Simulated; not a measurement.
Starting structure for the (102) (indexed on the two-atom tetragonal cell) surface of TiAl in its 1x1 cell (cut with top plane Al, bottom plane Ti), outermost plane spacing 0.83 Å in the ideal cut.

```yaml
crystal:
  lattice:
    - [2.82550, 0.00000, 0.00000]
    - [0.00000, 6.96244, 0.00000]
    - [0.00000, 0.00000, 27.00000]
  atoms:
    - { symbol: Ti, position: [0.50000, 0.33531, 0.30132] }
    - { symbol: Al, position: [0.00000, 0.67062, 0.33189] }
    - { symbol: Ti, position: [0.50000, 0.00593, 0.36246] }
    - { symbol: Al, position: [0.00000, 0.34124, 0.39302] }
    - { symbol: Ti, position: [0.50000, 0.67655, 0.42359] }
    - { symbol: Al, position: [0.00000, 0.01186, 0.45415] }
    - { symbol: Ti, position: [0.50000, 0.34717, 0.48472] }
    - { symbol: Al, position: [0.00000, 0.68248, 0.51528] }
    - { symbol: Ti, position: [0.50000, 0.01779, 0.54585] }
    - { symbol: Al, position: [0.00000, 0.35310, 0.57641] }
    - { symbol: Ti, position: [0.50000, 0.68842, 0.60698] }
    - { symbol: Al, position: [0.00000, 0.02373, 0.63754] }
    - { symbol: Ti, position: [0.50000, 0.35904, 0.66811] }
    - { symbol: Al, position: [0.00000, 0.69435, 0.69868] }
```

Method: PBE (plane waves to 420 eV, PAW).

Model: 14-atom slab, Al7Ti7, 10.7 Å thick at the start, 13x6x1 mesh, Fermi-Dirac 0.1 eV, dipole correction, all atoms relaxed; symmetry of the start imposed; no spin, no spin-orbit, no U.

### Question
Which atoms move most when this structure relaxes, how far, and what energy is gained?

### Answer
the energy falls by 0.16 eV. Moves over a fifth of the largest (Å, atoms counted from 1):

```
atom    Δx     Δy     Δz
----  ----  -----  -----
Ti1   0.00   0.04   0.16
Al14  0.00  -0.16  -0.07
Al2   0.00   0.03  -0.12
Al12  0.00  -0.02   0.12
Ti13  0.00  -0.01  -0.09
Ti3   0.00   0.03   0.07
Ti5   0.00   0.01  -0.06
Ti9   0.00   0.01   0.05
Al10  0.00   0.02  -0.03
Ti11  0.00   0.03  -0.01
```

Path of the relaxation:

```json
[
 {"step": "1", "E − E_final (eV)": "0.163", "largest force component (eV/Å)": "0.738"},
 {"step": "2", "E − E_final (eV)": "0.028", "largest force component (eV/Å)": "0.419"},
 {"step": "3", "E − E_final (eV)": "0.002", "largest force component (eV/Å)": "0.044"},
 {"step": "4", "E − E_final (eV)": "0.000", "largest force component (eV/Å)": "0.018"}
]
```
